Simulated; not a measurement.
# HgS: energy against volume

HgS (zinc blende, F-43m, 24.540 Å³/atom and stress up to 0.01 GPa in the relaxed cell, cube axes along x, y and z) under an equal strain ε along all three axes. LDA in a plane-wave DFT program (PAW, default set), 420 eV, 10×10×10 Γ-centred mesh, Fermi-Dirac smearing 0.05 eV; ions are relaxed, or left where forces stay under 0.02 eV/Å, within the symmetry of each cell.

Here V stands for volume and E for E less E0.

```csv
volume (Å³/atom),E less E0 (meV/atom),pressure (GPa)
22.397,?,?
23.097,20.10,4.74
23.452,11.09,3.41
23.811,4.83,2.19
24.174,1.18,1.05
24.540,0.00,0.00
24.910,1.14,-0.97
25.284,4.47,-1.87
25.661,9.86,-2.70
26.042,17.20,-3.46
```

Fit E of the 9 rows that show it with the third-order Birch-Murnaghan form, a cubic in V^(-2/3). With u = V^(-2/3) - 0.1185, the rows have u = 0.0048000, 0.0035525, 0.0023226, 0.0011100, -0.0000822, -0.0012577, -0.0024168, -0.0035565, -0.0046804. Least squares gives E = 0.005 + 136.4·u + 828742·u² + 3137596·u³. Residuals (row less fit): -0.001, 0.001, -0.002, -0.002, 0.001, 0.002, -0.002, -0.001, 0.001; standard error 0.002 (degrees of freedom: 5). Its minimum lies at u = -0.0000823, so V0 = (0.1184177)^(-3/2) = 24.54. There d²E/du² = 1656000 and d³E/du³ = 1.883e7, so B0 = (4/9) × 24.54^(-7/3) × 1656000 × 0.160218 = 67.4 GPa (the last factor turns the table's units into GPa).

Question: Predict the withheld E at V = 22.397 from the fit, and compare with the calculation.

Answer: u = 0.0073559, so E = 0.005 + 136.4 × 0.0073559 + 828742 × 0.0073559² + 3137596 × 0.0073559³ = 47.100 meV/atom. The calculation gives 47.07 meV/atom, 0.030 meV/atom below the prediction (0.1 % of the range of E in the table). The row lies outside the fitted rows, so this is an extrapolation. The scatter of the fitted rows lies at the last printed digit.

This level leaves no gap over 0.05 eV at strain -3.00, -2.00, -1.50, -1.00, -0.50, 0.00, 0.50, 1.00, 1.50, 2.00 %. Spin-orbit coupling is left out, which can shift these values for the heavy elements here. Other structures, which can take over under pressure, weren't tried. The same form fitted to the pressure column gives B0' = 4.9. HgS is here metacinnabar; cinnabar is the stable form. Rows are the converged runs of the series near zero and its far end; series whose fitted rows scatter by over a few per cent of the range, as at a crossing or softening among them, aren't shown in this form.
